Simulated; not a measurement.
Given:

```yaml
crystal:
  lattice:
    - [0.00000, 3.35254, 3.35254]
    - [3.35254, 0.00000, 3.35254]
    - [3.35254, 3.35254, 0.00000]
  atoms:
    - { symbol: Hg, position: [0.00000, 0.00000, 0.00000] }
    - { symbol: Te, position: [0.25000, 0.25000, 0.25000] }
```

No spin polarisation.

Level of theory: PBEsol (PAW, scalar-relativistic without spin-orbit coupling). Γ-centred 9×9×9 mesh, Fermi–Dirac width 0.05 eV.

Task: Predict the band gap.

Result: Zero.

Task: Estimate the pressure.

Result: -3.0 GPa.

Spin-orbit coupling, missing from the scalar runs, can matter with Hg and Te. The cells carry an imposed strain or load. Whether these cells are dynamically stable was not tested. All final runs are without spin polarisation. The cell was made from HgTe in the zinc blende structure (space group F-43m, No. 216) by this change: isotropic strain +3.00 %. The zero gap is no artefact of the functional: unstrained zinc blende HgTe is a real zero-gap semimetal with an inverted band order, and here too the highest filled and lowest empty levels meet at Γ.
